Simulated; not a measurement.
SnS2 under a change: biaxial strain +1.06 %, plane normal [001], relaxed out of plane

Take SnS2 in the CdI2 type structure (space group P-3m1, No. 164; a = 3.626 Å, c = 5.574 Å; layered, stacked along the Cartesian z axis) as the base. Axes: x lies along a and z along c of the hexagonal cell.

One thing is altered: biaxial strain +1.06 %, plane normal [001], relaxed out of plane (Cartesian); in-plane vectors clamped, the third vector and the atoms free.

Calculations: PBEsol-D3(BJ), no spin-orbit coupling. Γ-centred 11×11×6 mesh, Fermi–Dirac width 0.05 eV.

The volume per atom increases by 0.201 Å³ to 21.36 Å³ and the space group stays P-3m1 (No. 164). The shortest interatomic distance rises by 0.010 Å, from 2.560 Å to 2.570 Å and the pressure (mean of the normal stresses, compression positive) goes from zero to -10.3 kbar. The band gap decreases by 0.10 eV to 0.86 eV and the gap stays indirect between the same kinds of k-point, K–Γ (87 % along) → k = (0, 0.455, 1/3) in the base cell's primitive reciprocal basis. The smallest direct gap falls by 0.29 eV (1.58 eV → 1.29 eV) and the width of the top valence band grows by 0.07 eV to 2.20 eV. The out-of-plane strain amounts to -1.16 % and the ratio −ε⊥/ε∥ amounts to 1.09. The mean in-plane stress (compression positive) comes out as -1.5 GPa.

Final structure (turned so that z lies along the plane normal):

```
SnS2
1.0
    3.66447     0.00000     0.00000
    1.83223     3.17352     0.00000
    0.00000     0.00000     5.50910
Sn S
1 2
Cartesian
  0.00000   0.00000   0.00000
  1.83223   1.05784   1.45962
  3.66447   2.11568   4.04948
```

No phonon test of stability was made.
